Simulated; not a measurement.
The reference is SnF4 (space group I4/mmm, No. 139; a = 4.1053 Å, c = 8.1766 Å; layered, stacked along the Cartesian z axis). Axes: x, y, z lie along a, b, c of the conventional cell.

Modification: strain tensor (xx, yy, zz, yz, xz, xy) = (+1.02, +1.00, −1.07, +0.82, +0.49, +0.74) %; the atoms relax in the strained cell.

Levels (PAW): PBEsol (420 eV, no spin-orbit coupling); r2SCAN (500 eV, scalar-relativistic without spin-orbit coupling).

The geometry is relaxed with PBEsol.

| Property | Value |
|---|---|
| PBEsol band gap | 3.26 eV |
| PBEsol pressure | -1.63 GPa |
| PBEsol smallest direct gap | 3.48 eV |

### Question
Predict the band gap, pressure and smallest direct gap from r2SCAN.

### Answer
The band gap grows by 0.83 eV to 4.09 eV; the pressure falls by 1.99 GPa, becoming more negative (-1.63 GPa → -3.62 GPa); the smallest direct gap increases by 0.83 eV, from 3.48 eV to 4.31 eV.

Single points use the geometry relaxed with PBEsol. Their cutoffs differ, which shifts pressures a little. Whether these cells are dynamically stable was not tested. No dispersion term is included in the PBEsol runs.
